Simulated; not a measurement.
Method: PBE (plane waves to 420 eV, PAW).

Plane-averaged electrostatic potential energy along the normal, in eV from the Fermi level, for Si on the 1x1 (111) surface of fcc Al, one in a 1x1 cell, started at the site 'bridge Al-Al (span 2.9 Å)':

```
z (Å)  V (eV)
-----  ------
5.30     4.13
5.59     4.13
5.89     4.13
6.18     4.13
6.48     4.12
6.77     4.10
7.07     4.07
7.36     4.00
7.66     3.85
7.95     3.55
8.24     2.92
8.54     1.66
8.83    -0.82
9.13    -4.72
9.42    -6.88
9.72    -7.28
10.01   -7.12
10.31   -5.77
10.60   -2.41
10.89   -0.46
11.19   -1.58
11.48   -5.01
11.78   -6.99
12.07   -7.38
12.37   -7.15
12.66   -5.64
12.96   -2.22
13.25   -0.43
13.54   -1.71
13.84   -5.16
14.13   -7.05
14.43   -7.39
14.72   -7.15
15.02   -5.57
15.31   -2.14
15.61   -0.47
15.90   -1.88
16.19   -5.36
16.49   -7.17
16.78   -7.51
17.08   -7.23
17.37   -5.53
17.67   -2.22
17.96   -1.23
18.26   -4.01
18.55  -10.35
18.84  -15.09
19.14  -14.82
19.43   -9.61
19.73   -2.80
20.02    1.13
20.32    3.01
20.61    3.89
20.91    4.28
21.20    4.45
21.49    4.53
21.79    4.56
22.08    4.58
22.38    4.59
22.67    4.59
22.97    4.59
23.26    4.59
```

Slab: 5 atoms, 7.0 Å thick at the start under the adsorbate (thin: gaps and levels are the slab's own); k 12x12x1, smearing 0.1 eV, dipole-corrected; 2 atoms held, the rest relaxed; symmetry of the start imposed; spin-polarised, no spin-orbit, no U, no dispersion correction. The starting moment vanished. At the end it is bonded to 3 Al. In PBE it is, or lies within 0.03 eV of, the lowest of the starts that converged.

The surface cell has an area of 7.07 Å². What dipole along the normal does the step between the two vacuum levels imply?

the top vacuum level lies 0.46 eV above the bottom one; p = −ε₀ A ΔV (ε₀ = 0.005526 e/(V·Å)) gives -0.02 e·Å a cell.
